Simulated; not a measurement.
## How far PBE-D3(BJ) and r2SCAN+rVV10 part for BaAlSiH, pressure 15 GPa

The reference is BaAlSiH (space group P3m1, No. 156; a = 4.2912 Å, c = 5.1095 Å; a cell from a computed database, its experimental status unchecked).

(Cell as relaxed with PBE-D3(BJ).)

Levels (PAW, earlier PAW set): PBE-D3(BJ) (420 eV, no spin-orbit coupling); r2SCAN+rVV10 (500 eV, no spin-orbit coupling).

Each level relaxes its own structure.

```
base                 PBE-D3(BJ)  r2SCAN+rVV10
-------------------  ----------  ------------
volume per atom        20.37 Å³      20.97 Å³
lattice parameter a    429.1 pm      430.9 pm
```

Now apply this change: cell and atoms relaxed at a pressure of 15 GPa.

| quantity | PBE-D3(BJ) | r2SCAN+rVV10 |
|---|---|---|
| c/a ratio | 1.048 | … |
| volume per atom | 16.40 Å³ | … |

Given the PBE-D3(BJ) results, estimate those of r2SCAN+rVV10.


- c/a ratio, r2SCAN+rVV10: 1.116
- volume per atom, r2SCAN+rVV10: 17.17 Å³

PBE-D3(BJ)'s c/a ratio lies 0.068 below r2SCAN+rVV10's; PBE-D3(BJ)'s volume per atom lies 0.77 Å³ below r2SCAN+rVV10's (4.5 %). The two levels end in clearly different cell shapes (a soft spacing or a collapse), which may drive these differences. Neither level is exact; r2SCAN+rVV10 is the comparison here, not a measurement.

Load acts through the strain it causes; cell and atoms are relaxed under it. No phonon test of stability was made. No other phases were tried under pressure.
